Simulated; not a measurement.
Cell of (Si)11/(ZnS)9 zinc blende (110) superlattice on Si, relaxed at this level with a, b, angles of the cell held:

```
CELL_PARAMETERS angstrom
      3.86904     0.00000     0.00000
      0.00000     5.46735     0.00000
      0.00000     0.00000    38.58128
ATOMIC_POSITIONS crystal
  Si 0.00000 0.98544 0.00102
  Si 0.50000 0.23197 0.99993
  Si 0.50000 0.46731 0.05094
  Si 0.00000 0.71646 0.04952
  Si 0.00000 0.96941 0.09982
  Si 0.50000 0.21903 0.10085
  Si 0.50000 0.46904 0.15075
  Si 0.00000 0.71887 0.15017
  Si 0.00000 0.96914 0.20044
  Si 0.50000 0.21900 0.20071
  Si 0.50000 0.46911 0.25070
  Si 0.00000 0.71899 0.25070
  Si 0.00000 0.96914 0.30096
  Si 0.50000 0.21900 0.30069
  Si 0.50000 0.46904 0.35066
  Si 0.00000 0.71887 0.35124
  Si 0.00000 0.96941 0.40158
  Si 0.50000 0.21903 0.40056
  Si 0.50000 0.46731 0.45047
  Si 0.00000 0.71646 0.45188
  Si 0.00000 0.98544 0.50038
  Si 0.50000 0.23197 0.50147
  Zn 0.50000 0.50748 0.54892
  S  0.00000 0.77918 0.55118
  Zn 0.00000 0.04352 0.60125
  S  0.50000 0.28933 0.60220
  Zn 0.50000 0.54030 0.65161
  S  0.00000 0.78869 0.65082
  Zn 0.00000 0.03953 0.70081
  S  0.50000 0.28809 0.70112
  Zn 0.50000 0.53977 0.75070
  S  0.00000 0.78855 0.75070
  Zn 0.00000 0.03953 0.80059
  S  0.50000 0.28809 0.80028
  Zn 0.50000 0.54030 0.84979
  S  0.00000 0.78869 0.85058
  Zn 0.00000 0.04352 0.90015
  S  0.50000 0.28933 0.89920
  Zn 0.50000 0.50748 0.95248
  S  0.00000 0.77918 0.95023
```

All values below come from PBE (plane waves to 420 eV, PAW). No spin–orbit coupling. Its k-point mesh 6×5×1, Fermi–Dirac width 0.01 eV.

Give the plane-averaged electrostatic potential energy of an electron along the normal (the smooth PAW potential), about its mean over the cell.


```csv
z (Å),V (eV)
0.000,-4.76
0.714,2.18
1.286,1.65
2.001,-4.67
2.572,1.48
3.287,0.81
3.858,-4.76
4.573,2.28
5.144,1.81
5.859,-4.71
6.573,2.91
7.145,0.94
7.859,-4.47
8.431,2.18
9.145,0.01
9.717,-4.73
10.431,2.83
11.146,-0.94
11.717,-4.52
12.432,3.29
13.003,0.14
13.718,-4.12
14.289,2.75
15.004,-0.80
15.575,-4.54
16.290,3.23
17.004,-1.71
17.576,-4.17
18.290,3.45
18.862,-0.88
19.576,-3.53
20.148,3.41
20.862,-0.91
21.434,-1.75
22.149,4.67
22.863,-0.93
23.435,-1.80
24.149,4.40
24.721,-0.44
25.435,-1.26
26.007,4.27
26.721,-1.18
27.293,-1.66
28.007,4.46
28.722,-1.69
29.293,-1.09
30.008,4.26
30.579,-1.31
31.294,-0.41
31.865,4.42
32.580,-1.81
33.294,0.46
33.866,4.08
34.580,-2.16
35.152,-0.07
35.866,4.21
36.438,-1.45
37.152,-0.06
37.724,3.68
38.438,-4.24
```
